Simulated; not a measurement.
Band offset of AlSb/InP (001) on InP by the potential line-up, from a (001) superlattice of 6 double layers of AlSb and 6 of InP (both in the zinc blende type), in-plane lattice that of InP; the last plane of InP is replaced by that of AlSb, so both interfaces are alike; the cell holds Al6Sb7In6P5. Offsets are the edge of InP less that of AlSb.

Levels used, each named beside its values: PBE (plane waves to 420 eV, PAW); HSE06 (plane waves to 420 eV, PAW). Geometries and values that name no level are of the first. No spin–orbit coupling; with elements this heavy it can move edges by tenths of an eV. Its k-point mesh 6×6×1, Fermi–Dirac width 0.01 eV. HSE06 ran on meshes of its own (5×5×3, 5×5×4); its edges and gaps are taken over the mesh and over extra points off it, mostly where PBE has its edges.

| quantity (eV) | AlSb | InP |
|---|---|---|
| valence edge over the bulk's mean potential (HSE06) | 1.900 | 2.807 |
| conduction edge over the same (HSE06) | 3.302 | 3.991 |

In the superlattice the mean electrostatic potential energy in InP lies -1.535 eV against that in AlSb (PBE).

**Question.** Work out the offsets and the type of alignment.

**Answer.** Valence: 2.807 − (1.900) + (-1.535) = -0.63 eV. Conduction: 3.991 − (3.302) + (-1.535) = -0.85 eV. The junction is type II (staggered).
